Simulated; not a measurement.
**HgSe with two functionals, strain tensor (xx, yy, zz, yz, xz, xy) = (−2.89, +0.74, −0.96, +2.02, +0.45, −1.36) %**

The reference is HgSe in the zinc blende structure (space group F-43m, No. 216; a = 6.260 Å). Axes: x, y, z lie along the cube axes.

(Cell as relaxed with PBE.)

Levels (PAW): PBE (420 eV, spin-orbit coupling left out); r2SCAN (500 eV, without spin-orbit coupling).

Each level relaxes its own structure.

```tsv
base	PBE	r2SCAN
volume per atom	30.66 Å³	29.55 Å³
lattice parameter a	6.260 Å	6.183 Å
band gap	zero	zero
```

The change: strain tensor (xx, yy, zz, yz, xz, xy) = (−2.89, +0.74, −0.96, +2.02, +0.45, −1.36) %; the atoms relax in the strained cell.

| quantity | PBE | r2SCAN |
|---|---|---|
| valley order (the lowest conduction-band minima on the path, energy above the VBM, named in the base's zone) | Γ 0.03 eV; L along [11-1] 0.77 eV; L along [1-11] 1.04 eV; L along [111] 1.14 eV | ___ |
| energy relative to the base (free energy F) | +9.9 meV/atom | ___ |
| pressure (mean of the normal stresses, compression positive) | 1.4 GPa | ___ |
| shortest interatomic distance | 2.679 Å | ___ |
| largest internal atomic displacement | 0.037 Å | ___ |

### Question
What does r2SCAN give?

### Answer

- valley order (the lowest conduction-band minima on the path, energy above the VBM, named in the base's zone), r2SCAN: Γ 0.03 eV; L along [11-1] 1.03 eV; L along [1-11] 1.33 eV; L along [111] 1.46 eV
- energy relative to the base (free energy F), r2SCAN: +10 meV/atom
- pressure (mean of the normal stresses, compression positive), r2SCAN: 1.6 GPa
- shortest interatomic distance, r2SCAN: 2.649 Å
- largest internal atomic displacement, r2SCAN: 0.041 Å

Both order the valleys alike; PBE's pressure lies 0.2 GPa below r2SCAN's; PBE's shortest interatomic distance lies 0.030 Å above r2SCAN's (1.1 %). Neither level is exact; r2SCAN is the comparison here, not a measurement.

With Hg present, leaving out spin-orbit coupling can change the band edges. No phonon test of stability was made. All final runs are without spin polarisation. Gaps under 0.05 eV, about the width of the smearing, are given as zero. The zero or small gap of HgSe can change with the level of theory.
